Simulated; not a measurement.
## Element substitutions in MnAlGe

Take MnAlGe (space group P4/nmm, No. 129; a = 3.850 Å, c = 5.821 Å; ferromagnetic) as the base.

Each row replaces one element on all its sites; cell and atoms are relaxed.

Level of theory: PBEsol, PAW, cutoff 420 eV, scalar-relativistic without spin-orbit coupling.

```tsv
variant	shortest interatomic distance	c/a ratio
base	2.498 Å	1.512
Al → P	2.309 Å	1.292
Ge → Se	2.433 Å	1.319
Al → B	2.121 Å	1.273
```

Other magnetic orders, which the real material may have, were not ruled out. Whether these cells are dynamically stable was not tested. As relaxed here, MnGeP, MnAlSe and MnGeB are hypothetical phases, not in the database extracts checked. Starting moments died away, wholly or in part, for Al → P, Ge → Se and Al → B; another magnetic solution may exist. Spin-polarised in the final run: base; the other runs are not.
